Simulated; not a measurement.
Levels about the gap of amorphous silicon nitride (Si₃₀N₄₀) (70 atoms in a cell of 768 Å³, 3.03 g/cm³; zone centre alone, so wide bands show as single levels with stretches between that a denser mesh fills), at the geometry that PBE relaxed, where it gives 0.1 GPa on a denser mesh. The participation number counts the atoms over which a state spreads; weights are charges in smoothed Voronoi cells. The levels come from a single point, so bond lengths are those of that geometry. Method of the levels: PBE, scalar-relativistic without spin-orbit coupling. Sampling: the zone centre alone; Fermi-Dirac width 0.02 eV; no spin polarisation. At PBE the levels at the filled edge of the gap are localised (band-tail or defect states).

It comes from a melt-quench run on a machine-learned potential (CHGNet), relaxed afterwards by DFT. N atoms were pushed apart under 1.9 Å during the dynamics, to hinder bonds among them. The hot cell started wider than the set density and was brought back towards it in steps. It is the lowest in DFT energy of 2 quenches. It is a model cell: composition and starting density were chosen by hand, and all elements were melted together. No dispersion term was used. A short ab initio anneal came between quench and relaxation. Its density started from a set value of 3.07 and ended at 3.03 g/cm³. The simulated quench (nominally 91 K/ps over its main leg) is rapid and tends to freeze in more defects than a deposited or slowly cooled glass has. Values belong to this one cell and scatter from quench to quench. Volume and shape were free in the relaxation. On a 2×2×2 Γ-centred mesh force components of up to 0.13 eV/Å stay, since the relaxation ran on the zone centre alone.

```json
[
 {"E - E(highest filled), eV": "-0.61", "filling": "filled", "participation number": "21.0", "largest on": "N, 3 neighbours", "weight N": "0.90", "weight Si": "0.10"},
 {"E - E(highest filled), eV": "-0.51", "filling": "filled", "participation number": "23.4", "largest on": "N, 3 neighbours", "weight N": "0.90", "weight Si": "0.10"},
 {"E - E(highest filled), eV": "-0.42", "filling": "filled", "participation number": "19.0", "largest on": "N, 3 neighbours", "weight N": "0.90", "weight Si": "0.10"},
 {"E - E(highest filled), eV": "-0.31", "filling": "filled", "participation number": "17.7", "largest on": "N, 3 neighbours", "weight N": "0.90", "weight Si": "0.10"},
 {"E - E(highest filled), eV": "-0.12", "filling": "filled", "participation number": "17.9", "largest on": "N, 3 neighbours", "weight N": "0.90", "weight Si": "0.10"},
 {"E - E(highest filled), eV": "-0.04", "filling": "filled", "participation number": "14.2", "largest on": "N, 3 neighbours", "weight N": "0.91", "weight Si": "0.09"},
 {"E - E(highest filled), eV": "0.00", "filling": "filled", "participation number": "8.6", "largest on": "N, 2 neighbours", "weight N": "0.90", "weight Si": "0.10"},
 {"E - E(highest filled), eV": "2.99", "filling": "empty", "participation number": "32.0", "largest on": "Si, 4 neighbours", "weight N": "0.50", "weight Si": "0.50"},
 {"E - E(highest filled), eV": "3.38", "filling": "empty", "participation number": "18.1", "largest on": "Si, 4 neighbours", "weight N": "0.44", "weight Si": "0.56"},
 {"E - E(highest filled), eV": "3.54", "filling": "empty", "participation number": "27.4", "largest on": "Si, 4 neighbours", "weight N": "0.45", "weight Si": "0.55"},
 {"E - E(highest filled), eV": "3.94", "filling": "empty", "participation number": "31.9", "largest on": "Si, 4 neighbours", "weight N": "0.46", "weight Si": "0.54"},
 {"E - E(highest filled), eV": "3.96", "filling": "empty", "participation number": "20.7", "largest on": "Si, 4 neighbours", "weight N": "0.45", "weight Si": "0.55"},
 {"E - E(highest filled), eV": "4.08", "filling": "empty", "participation number": "36.0", "largest on": "Si, 4 neighbours", "weight N": "0.47", "weight Si": "0.53"},
 {"E - E(highest filled), eV": "4.22", "filling": "empty", "participation number": "37.1", "largest on": "Si, 4 neighbours", "weight N": "0.45", "weight Si": "0.55"}
]
```

Most localised among these is the filled level at +0.00 eV, on a N atom, which has 2 neighbours (Si 1.67 Å, Si 1.71 Å).
